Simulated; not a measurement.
Take Ag in the hcp (Mg type) structure (space group P6_3/mmc, No. 194) as the base.

```
CELL_PARAMETERS angstrom
      2.90315     0.00000     0.00000
     -1.45158     2.51420     0.00000
      0.00000     0.00000     4.74997
ATOMIC_POSITIONS crystal
  Ag 0.33333 0.66667 0.25000
  Ag 0.66667 0.33333 0.75000
```

All numbers come from r2SCAN (PAW, without spin-orbit coupling), earlier PAW set.

One change was made to it. Results:

| quantity | base | after |
|---|---|---|
| lattice parameter a | 290.3 pm | 244.7 pm |
| c/a ratio | 1.636 | 1.665 |

Problem. Which change produced these results?
(A) Ag → Zn
(B) Ag → Nb
(C) Ag → Ni

Solution. C, Ag → Ni. For comparison, the lattice parameter a in the other runs: Ag → Zn gives 264.7 pm; Ag → Nb gives 285.9 pm.

The magnetic state is the one reached from the starting moments; the real material's order can differ, and small cells can't hold many antiferromagnetic ones. Stability against distortions was not tested. For Nb in this form, whether it has been made was not checked. Spin-polarised in the final run: Ni; the other runs are not. This is not the structure that Ni has at room temperature and ambient pressure. This is not the structure that Ag has at room temperature and ambient pressure. This is not the structure that Nb has at room temperature and ambient pressure.
